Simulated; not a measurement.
The parent structure is ZnSiP₂ in the chalcopyrite structure (space group I-42d, No. 122; a = 5.306 Å, c = 10.380 Å). Axes: x, y, z lie along a, b, c of the conventional cell.

Method: plane-wave PAW DFT at the LDA level (unnamed code 420 eV), spin-orbit coupling left out.

Strains are applied to the cell and any free atomic positions relax.

One change was made to it. Results:

| quantity | base | after |
|---|---|---|
| band gap | 1.11 eV | 1.05 eV |
| valence-band top at Γ (three highest levels, from the VBM) | 0.00, -0.11, -0.11 eV | 0.00, -0.19, -0.24 eV |
| energy relative to the base (free energy F) | 0 meV/atom | +2.5 meV/atom |

Question: What was done to the base?
(A) tensor shear ε_xz = +0.40 %
(B) tensor shear ε_xz = +1.20 %
(C) tensor shear ε_xz = +1.60 %
(D) tensor shear ε_xz = +2.00 %

Answer: B, tensor shear ε_xz = +1.20 %. For comparison, the valence-band top at Γ in the other runs: tensor shear ε_xz = +1.60 % gives 0.00, -0.22, -0.31 eV; tensor shear ε_xz = +0.40 % gives 0.00, -0.13, -0.13 eV; tensor shear ε_xz = +2.00 % gives 0.00, -0.26, -0.37 eV.

Stability against distortions was not tested.
